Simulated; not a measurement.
Here is the system:

End structure of Al on the 1x1 (0001) surface of hexagonal WC (cut with top plane W), one in a 2x2 cell, started at the site 'hollow W-W-W':

```
CELL_PARAMETERS angstrom
      5.84411     0.00000     0.00000
     -2.92206     5.06115     0.00000
      0.00000     0.00000    28.00000
ATOMIC_POSITIONS crystal
  W  0.00000 0.00000 0.34912
  W  0.00000 0.50000 0.34912
  W  0.50000 0.00000 0.34912
  W  0.50000 0.50000 0.34912
  C  0.33333 0.16667 0.39763
  C  0.33333 0.66667 0.39763
  C  0.83333 0.16667 0.39763
  C  0.83333 0.66667 0.39763
  W  0.00000 0.00000 0.44911
  W  0.00000 0.50000 0.44911
  W  0.50000 0.00000 0.44911
  W  0.50000 0.50000 0.44911
  C  0.33326 0.16674 0.50006
  C  0.33326 0.66652 0.50006
  C  0.83348 0.16674 0.50006
  C  0.83333 0.66667 0.50015
  W  0.00017 0.00034 0.55082
  W  0.00017 0.49983 0.55082
  W  0.50000 0.00000 0.55080
  W  0.49966 0.49983 0.55082
  C  0.33353 0.16647 0.60261
  C  0.33353 0.66707 0.60261
  C  0.83293 0.16647 0.60261
  C  0.83333 0.66667 0.60202
  W  0.99771 0.99543 0.65148
  W  0.99771 0.50229 0.65148
  W  0.50000 0.00000 0.65030
  W  0.50457 0.50229 0.65148
  Al 0.16667 0.33333 0.72675
```

Slab: 29 atoms, 8.4 Å thick at the start under the adsorbate (thin: gaps and levels are the slab's own); k 6x6x1, smearing 0.1 eV, dipole-corrected; 12 atoms held, the rest relaxed; start symmetry kept, larger cells not searched; no spin, no spin-orbit, no U, no dispersion correction. At the end it is bonded to 3 W. In PBE it is, or lies within 0.03 eV of, the lowest of the starts that converged.

A negative adsorption energy means that the adsorbate is more stable on the surface than in its reference.

### Question
Predict the work function of the top face from the program with PBE.

### Answer
4.23 eV

### Question
What change of the work function does PBE give?

### Answer
-0.67 eV

### Question
What change of the step from the bottom to the top vacuum level, against the clean slab does PBE give?

### Answer
-0.66 eV

### Question
Give the adsorption energy against an atom of fcc Al at the level PBE.

### Answer
0.30 eV
